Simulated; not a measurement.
We consider antifluorite K₂Se, described by PBE (PAW).

Settings: plane-wave cutoff 520 eV, scalar-relativistic PAW data made under PBE.

Computed at the level's own relaxed cell.

Give the computed equilibrium lattice constant a.


- equilibrium lattice constant a: 7.745 Å

The computed numbers hold no vibrational or temperature effects.

The result took very roughly 16 core-seconds.
